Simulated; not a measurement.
# Effect of uniaxial strain ε_zz = +3.00 % on ZrS2

The reference is ZrS2 in the CdI2 type structure (space group P-3m1, No. 164; a = 3.578 Å, c = 5.540 Å; layered, stacked along the Cartesian z axis). Axes: x lies along a and z along c of the hexagonal cell.

One thing is altered: the cell is stretched by 3.00 % along z with no lateral relaxation, atoms relaxed at fixed cell.

All numbers come from PBEsol-D3(BJ) (PAW, no spin-orbit coupling). Settings: 11×11×6 k-points, 0.05 eV Fermi–Dirac smearing.

* **Volume per atom**: 21.09 Å³ (base 20.48 Å³)
* **Space group**: P-3m1 (No. 164) (base P-3m1 (No. 164))
* **Shortest interatomic distance**: 2.537 Å (base 2.534 Å)
* **Energy relative to the base (free energy F)**: +3.5 meV/atom
* **Band gap**: 0.48 eV (base 0.29 eV)
* **Gap character**: indirect, Γ → L (base indirect, Γ → L)
* **Smallest direct gap**: 1.34 eV (base 1.22 eV)
* **Width of the top valence band**: 2.15 eV (base 2.29 eV)
* **Valence-band top at Γ (three highest levels, from the VBM)**: 0.00, -0.16, -0.16 eV (base 0.00, -0.35, -0.35 eV)
* **Stress (xx, yy, zz, yz, xz, xy; compression positive)**: (-0.24, -0.24, -1.66, 0.00, 0.00, 0.00) GPa

Stability against distortions was not tested. A zero or small gap of ZrS2 can be the functional's error rather than a property of the material.
